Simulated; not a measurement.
Here is the system:

```yaml
crystal:
  lattice:
    - [-0.04590, 3.12794, 3.12794]
    - [3.12794, -0.04590, 3.12794]
    - [3.12794, 3.12794, -0.04590]
  atoms:
    - { symbol: Mg, position: [0.25090, 0.25090, 0.25090] }
    - { symbol: Mg, position: [0.74910, 0.74910, 0.74910] }
    - { symbol: Si, position: [0.00000, 0.00000, 0.00000] }
```

Computed with PBEsol with spin-orbit coupling, rigid bands (plane waves, PAW). Condition of this run: uniaxial stress along [111] of 2 GPa (compression positive) (the target of the relaxation). How the cell was made: cell and atoms relaxed with PBEsol, then loaded as said.

**Question.** Is this a good metal at this level?

**Answer.** No. No gap shows, but r2SCAN opens one on the same cell, so the missing gap may be the functional's error (that test had no spin-orbit coupling). N(E_F) = 0.046 states/eV a cell at 300 K and the Drude plasma energy along x, y or z is 0.32 eV, far under that of a simple or noble metal.
